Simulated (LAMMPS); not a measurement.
MD from the crystal across the composition of CeO2 (fluorite) with a share x of Ce sites Gd and one O vacancy for every two Gd, which balances the charge; each row has its own temperature.

Model: classical MD, Buckingham potential of Lewis and Catlow, J. Phys. C 18, 1149 (1985), first set, used with rigid ions (no shells), PPPM sums, short-range terms cut at 10 Å, modified for these runs by an r^-4 repulsive force inside the short-range force's maximum, run in LAMMPS.

```csv
x,volume,state,enthalpy,self-diffusion coefficient of O (not corrected for cell size),T (K)
0.08,14.288 ± 0.001 Å³/atom,superionic: O diffuses in a host lattice that stays in place,-33.2975 ± 0.0004 eV/atom,(1.9 ± 0.1) × 10^-6 cm²/s,1500
0.16,14.346 ± 0.001 Å³/atom,"crystal in place, with slow hops of O within 100 ps",-32.8614 ± 0.0006 eV/atom,(9.2 ± 1.0) × 10^-7 cm²/s,1200
0.3,14.763 ± 0.003 Å³/atom,superionic: O diffuses in a host lattice that stays in place,-31.8134 ± 0.0007 eV/atom,(1.2 ± 0.1) × 10^-6 cm²/s,1500
```

Caution: the potential ionic pair potential lewis1985a is fitted to static crystal properties with a polarisable anion, which is rigid here.

Caution: the random arrangement on this lattice is imposed, and need not be a phase that exists in equilibrium.

Caution (rows 0.08; 0.3): a run this short can hold a crystal over, or a liquid under, the potential's own melting point, which these runs don't give.

States go by the mean squared displacement: a species diffuses where it passes 1.5 Å², still rises and gives D over 1e-6 cm²/s; a crystal has left its structure where atoms lie 0.35 Å off their sites on average or a cubic box changes its shape by 3 %, or the axial ratios of another lie 8 % off the starting cell's, which the potential's own relaxation can also do.

Errors of D are the spread over four groups of atoms in one short run; a floor of about 5 %, a picked value, is safer.

The ± values are statistical; the model's systematic error is not in them.
